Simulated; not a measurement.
Start from W in the bcc (W type) structure (space group Im-3m, No. 229; a = 3.1835 Å). Axes: x, y, z lie along the cube axes.

Now apply this change: biaxial strain −2.27 %, plane normal [001], relaxed out of plane (Cartesian); in-plane vectors clamped, the third vector and the atoms free.

Levels (PAW): PBE (420 eV, no spin-orbit coupling); PBE+SOC (420 eV, noncollinear with spin-orbit coupling).

The geometry is relaxed with PBE.

PBE pressure: 9.3 GPa

Task: Predict the pressure from PBE+SOC.

Result: The pressure increases by 0.3 GPa to 9.6 GPa.

Single points use the geometry relaxed with PBE. The spin-orbit shifts are approximate. Whether these cells are dynamically stable was not tested. The runs without spin-orbit coupling are not spin-polarised.
